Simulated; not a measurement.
A junction of MgO and AlN (rock salt type) with the (001) plane, the lattice of AlN, plain interfaces has a valence offset of +2.52 eV and a conduction offset of +1.72 eV (AlN less MgO; cell of 6/6 layers).

Plane-wave PAW runs of the program at 420 eV without spin–orbit coupling: superlattices relaxed at PBE give the line-up of the potential, and HSE06 the edges of the strained bulks, on coarser meshes and at the points of PBE's edges. Conduction edges are the lowest valleys, and lattices are PBE's, which mostly lie over measured ones. Materials are held in the type named, stable or not, and perovskites are cubic and untilted by symmetry.

The pair is picked from cases where an offset moves by 0.05 eV or more; larger jumps than 0.2 eV per 1 % of strain, or 0.6 eV, are left out as doubtful line-ups.

Problem. How do they change on going to the lattice of MgO, all else kept?

Solution. The valence offset moves by +0.56 eV to +3.08 eV, and the conduction offset moves by -0.11 eV to +1.61 eV.
